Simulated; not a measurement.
A computed series for CdS: response to strain

The parent structure is CdS in the wurtzite structure (space group P6_3mc, No. 186).

```
CELL_PARAMETERS angstrom
      4.12436     0.00000     0.00000
     -2.06218     3.57180     0.00000
      0.00000     0.00000     6.70817
ATOMIC_POSITIONS crystal
  Cd 0.33333 0.66667 0.00017
  Cd 0.66667 0.33333 0.50017
  S  0.33333 0.66667 0.37683
  S  0.66667 0.33333 0.87683
```

Cartesian axes are those of the cell as printed.

Strains are applied to the cell and any free atomic positions relax.

Computed with PBEsol/PAW, without spin-orbit coupling.

Notes on the quantities. pressure: mean of the normal stresses, compression positive.

```json
[
 {"case": "base", "band gap": "1.09 eV", "volume per atom": "24.71 Å³", "pressure": "0.00 GPa", "width of the top valence band": "1.74 eV"},
 {"case": "uniaxial strain ε_zz = +0.60 %", "band gap": "1.07 eV", "volume per atom": "24.85 Å³", "pressure": "-0.36 GPa", "width of the top valence band": "1.73 eV"},
 {"case": "uniaxial strain ε_zz = +1.20 %", "band gap": "1.04 eV", "volume per atom": "25.00 Å³", "pressure": "-0.72 GPa", "width of the top valence band": "1.72 eV"},
 {"case": "uniaxial strain ε_zz = +1.80 %", "band gap": "1.02 eV", "volume per atom": "25.15 Å³", "pressure": "-1.06 GPa", "width of the top valence band": "1.70 eV"},
 {"case": "uniaxial strain ε_zz = +2.40 %", "band gap": "0.99 eV", "volume per atom": "25.30 Å³", "pressure": "-1.40 GPa", "width of the top valence band": "1.69 eV"},
 {"case": "uniaxial strain ε_zz = +3.00 %", "band gap": "0.97 eV", "volume per atom": "25.45 Å³", "pressure": "-1.72 GPa", "width of the top valence band": "1.68 eV"}
]
```

No phonon test of stability was made.
